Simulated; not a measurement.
Start from GaS (space group P6_3/mmc, No. 194; layered, stacked along the Cartesian z axis).

```xyz
8
Lattice="3.5793 0.0000 0.0000 -1.7897 3.0998 0.0000 0.0000 0.0000 15.5652" Properties=species:S:1:pos:R:3 pbc="T T T"
Ga     0.0000     2.0665     2.6727
Ga     1.7897     1.0333    10.4553
Ga     1.7897     1.0333    12.8926
Ga     0.0000     2.0665     5.1099
S      0.0000     2.0665     9.3837
S      1.7897     1.0333     1.6011
S      1.7897     1.0333     6.1815
S      0.0000     2.0665    13.9641
```

Calculations: r2SCAN+rVV10 (PAW, no spin-orbit coupling).

Carriers are added at fixed cell with a uniform background; the Fermi–Dirac width is that of 300 K.

One change was made to it. Results:

The Fermi level relative to the doped band's edge (positive inside the band; to 0.05 eV) is +0.85 eV; the largest internal atomic displacement comes out as 0.047 Å; the gap character stays indirect, Γ → M.

Question: Which of these changes matches the shifts?
A. electrons 3.0×10^21 cm⁻³
B. holes 7.0×10^21 cm⁻³
C. electrons 1.0×10^22 cm⁻³
D. holes 3.0×10^21 cm⁻³

Answer: B, holes 7.0×10^21 cm⁻³. For comparison, the largest internal atomic displacement in the other runs: electrons 3.0×10^21 cm⁻³ gives 0.014 Å; holes 3.0×10^21 cm⁻³ gives 0.015 Å; electrons 1.0×10^22 cm⁻³ gives 0.075 Å.

Carriers are added with a uniform compensating background; total energy and stress of such cells depend on the potential's zero and are not compared; many-body gap narrowing is missing at this level. Gaps are Kohn–Sham eigenvalue differences; semilocal functionals usually give less than the measured gap. Whether these cells are dynamically stable was not tested.
